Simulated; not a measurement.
A self-consistent single point of FeS₂ (Pnnm, 6 atoms in the cell) with the unnamed code.

Method: PBE (plane waves, PAW; the unnamed code).

The change in words: lattice scaled by 0.98. Reference geometry:
```
FeS2
1.0
    4.50572     0.00000     0.00000
    0.00000     5.49421     0.00000
    0.00000     0.00000     3.43884
Fe S
2 4
Cartesian
  2.25286   2.74710   1.71942
  0.00000   0.00000   0.00000
  1.34987   4.82490   1.71942
  3.15585   0.66930   1.71942
  3.60273   3.41641   0.00000
  0.90299   2.07780   0.00000
```

Reference input (self-consistent single point, DFT, PBE, plane waves, default PAW files): kpoints.mp_grid.grid = 4 3 5; hamiltonian.xc = pbe; hamiltonian.pseudopotentials = {kind: paw} (the program's default PAW files); scf.occupations.method = fixed. This run's input differs from it in these lines:

Unnamed-code input:
```diff
@@ -3,12 +3,12 @@
   lattice:
-    - [4.50572400, 0.00000000, 0.00000000]
-    - [0.00000000, 5.49420700, 0.00000000]
-    - [0.00000000, 0.00000000, 3.43883600]
+    - [4.41561000, 0.00000000, 0.00000000]
+    - [0.00000000, 5.38432300, 0.00000000]
+    - [0.00000000, 0.00000000, 3.37005900]
   atoms:
-    - { symbol: Fe, position_ang: [2.25286200, 2.74710350, 1.71941800] }
+    - { symbol: Fe, position_ang: [2.20780500, 2.69216150, 1.68502950] }
     - { symbol: Fe, position_ang: [0.00000000, 0.00000000, 0.00000000] }
-    - { symbol: S, position_ang: [1.34986985, 4.82490270, 1.71941800] }
-    - { symbol: S, position_ang: [3.15585415, 0.66930430, 1.71941800] }
-    - { symbol: S, position_ang: [3.60273185, 3.41640780, 0.00000000] }
-    - { symbol: S, position_ang: [0.90299215, 2.07779920, 0.00000000] }
+    - { symbol: S, position_ang: [1.32287260, 4.72840477, 1.68502950] }
+    - { symbol: S, position_ang: [3.09273740, 0.65591823, 1.68502950] }
+    - { symbol: S, position_ang: [3.53067760, 3.34807973, 0.00000000] }
+    - { symbol: S, position_ang: [0.88493240, 2.03624327, 0.00000000] }
 kpoints:
```

Log, with long lists cut:

```
SCF iter   1: F=—  HF=-12572.386352 eV  |F-HF|=—  |Δ(HF+E_count)|=         —  Δρ=6.10e-3  dr2=9.74e-3  ethr=1.77e-3  ⟨swp⟩=4.9  Hψ=2181  notcnv=0  defer=61
all-band conjugate gradients solve this SCF's bands
preconditioner: auto → Resta (q_TF=auto, 2.570 Å⁻¹)
SCF iter   2: F=—  HF=-12572.383193 eV  |F-HF|=—  |Δ(HF+E_count)|=   3.16e-3  Δρ=3.84e-3  dr2=5.39e-3  ethr=1.74e-5  ⟨swp⟩=2.0  Hψ=1146  notcnv=0  defer=71
   [... lines left out ...]
SCF iter   5: F=—  HF=-12572.383113 eV  |F-HF|=—  |Δ(HF+E_count)|=   1.87e-4  Δρ=1.45e-4  dr2=1.22e-5  ethr=1.59e-7  ⟨swp⟩=2.4  Hψ=999  notcnv=0  defer=51
SCF iter   6: F=—  HF=-12572.383116 eV  |F-HF|=—  |Δ(HF+E_count)|=   2.33e-6  Δρ=4.52e-5  dr2=1.39e-6  ethr=2.17e-8  ⟨swp⟩=2.2  Hψ=803  notcnv=0  defer=53
SCF iter   7: F=—  HF=-12572.383116 eV  |F-HF|=—  |Δ(HF+E_count)|=   3.40e-7  Δρ=1.87e-5  dr2=2.39e-7  ethr=2.48e-9  ⟨swp⟩=2.2  Hψ=903  notcnv=0  defer=53
SCF iter   8: F=-12572.383116 eV  HF=-12572.383116 eV  |F-HF|=1.35e-8  |Δ(HF+E_count)|=   3.49e-9  Δρ=5.12e-6  dr2=1.94e-8  ethr=1.79e-10  ⟨swp⟩=9.5  Hψ=2828  notcnv=0
SCF 1 converged in 8 iterations: F = -12572.383116 eV  dr2 = 1.94e-8
Free energy (F): -12572.383116 eV
Internal energy: -12572.383116 eV  (E = F + TS)
E sigma→0 (E₀):  -12572.383116 eV
Fermi energy:    12.813550 eV
--- Forces (eV/Å), atoms counted from 1 ---
  atom   1  Fe    -0.00000000     0.00000000    -0.00000000
  atom   2  Fe    -0.00000000     0.00000000    -0.00000000
  atom   3  S     -0.32055304    -0.18988292    -0.00000000
  atom   4  S      0.32055304     0.18988292     0.00000000
  atom   5  S     -0.32055304     0.18988292     0.00000000
  atom   6  S      0.32055304    -0.18988292     0.00000000
--- Stress (GPa, compression-positive) ---
        2.468323       0.000000      -0.000000
        0.000000       2.554927       0.000000
       -0.000000       0.000000       1.778358
  P = ⅓ Tr σ = 2.2672 GPa (22.672 kbar)
  The stress holds the Pulay correction. Without it, at fixed plane waves, as pw.x and ABINIT print it: P = 2.2270 GPa
```

The run converged in 8 iterations. Against the reference run the free energy falls by 11.8 meV/atom, the pressure goes from -6.28 to 2.27 GPa, the largest force hardly changes (0.377 to 0.373 eV/Å) and the gap on the mesh goes from 0.912 to 1.073 eV.

The starting cell comes from a database of computed structures (which also holds hypothetical and non-ambient phases and stackings), without a prior relaxation at this level. Its lattice was rescaled by a random factor within 2.5 % of one. For this run, on top of that: lattice scaled by 0.98. The unnamed code's pressure includes its estimate of the finite-basis (Pulay) stress.
